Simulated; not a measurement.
# BaSnO3: response to strain

Base system: BaSnO$_{3}$ in the cubic perovskite structure (space group Pm-3m, No. 221; a = 4.122 Å). Axes: x, y, z lie along the cube axes.

Strains are applied to the cell and any free atomic positions relax; under biaxial strain the out-of-plane vector relaxes too; under stress the whole cell relaxes.

Level of theory: PBEsol/PAW, no spin-orbit coupling.

Notes on the quantities. energy relative to the base: free energy F.

| variant | energy relative to the base | volume per atom | smallest direct gap |
|---|---|---|---|
| base | 0 meV/atom | 14.01 Å³ | 1.34 eV |
| biaxial strain −0.93 %, plane normal [001], relaxed out of plane | +2.5 meV/atom | 13.83 Å³ | [?] |
| biaxial strain +1.13 %, plane normal [001], relaxed out of plane | +3.4 meV/atom | 14.23 Å³ | [?] |
| biaxial strain +0.21 %, plane normal [110], relaxed out of plane | +0.1 meV/atom | 14.05 Å³ | 1.30 eV |
| uniaxial strain ε_yy = +2.16 % | +5.4 meV/atom | 14.31 Å³ | 1.08 eV |
| uniaxial strain ε_zz = +3.47 % | +13 meV/atom | 14.49 Å³ | 0.93 eV |
| tensor shear ε_xy = −3.19 % | +17 meV/atom | 13.99 Å³ | 1.07 eV |
| uniaxial stress, 8 GPa compression along z | +9.6 meV/atom | 13.80 Å³ | 1.51 eV |

What belongs in the blanks?


- biaxial strain −0.93 %, plane normal [001], relaxed out of plane, smallest direct gap: 1.49 eV
- biaxial strain +1.13 %, plane normal [001], relaxed out of plane, smallest direct gap: 1.14 eV

Beyond what the load breaks, stability against distortions was not tested.
